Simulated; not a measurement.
Base system: CsPbBr3 in the cubic perovskite structure (space group Pm-3m, No. 221).

```yaml
crystal:
  lattice:
    - [6.00278, 0.00000, 0.00000]
    - [0.00000, 6.00278, 0.00000]
    - [0.00000, 0.00000, 6.00278]
  atoms:
    - { symbol: Cs, position: [0.00000, 0.00000, 0.00000] }
    - { symbol: Pb, position: [0.50000, 0.50000, 0.50000] }
    - { symbol: Br, position: [0.00000, 0.50000, 0.50000] }
    - { symbol: Br, position: [0.50000, 0.50000, 0.00000] }
    - { symbol: Br, position: [0.50000, 0.00000, 0.50000] }
```

Cartesian axes are those of the cell as printed.

Method: PBE, no SOC.

Strains are applied to the cell and any free atomic positions relax; under stress the whole cell relaxes.

One change was made to it. Results:

The band gap drops by 0.075 eV, from 1.78 eV to 1.71 eV; the energy rises by 1.8 meV/atom.

Question: What was done to the base?
A) uniaxial strain ε_zz = +5.95 %
B) uniaxial stress, 1 GPa tension along x
C) tensor shear ε_yz = −2.76 %
D) strain tensor (xx, yy, zz, yz, xz, xy) = (+0.00, −0.17, −0.50, +0.41, +0.28, −1.19) %
E) tensor shear ε_xy = +1.06 %

Answer: C, tensor shear ε_yz = −2.76 %. For comparison, the energy relative to the base in the other runs: strain tensor (xx, yy, zz, yz, xz, xy) = (+0.00, −0.17, −0.50, +0.41, +0.28, −1.19) % gives +0.6 meV/atom; uniaxial stress, 1 GPa tension along x gives +4.1 meV/atom; uniaxial strain ε_zz = +5.95 % gives +16 meV/atom; tensor shear ε_xy = +1.06 % gives +0.3 meV/atom.

With Pb present, leaving out spin-orbit coupling can change the band edges. Stability under load was not tested beyond the relaxation. Many cubic perovskites are stable only at high temperature; tilts and polar distortions were not tested. This is not the structure that CsPbBr3 has at room temperature and ambient pressure.
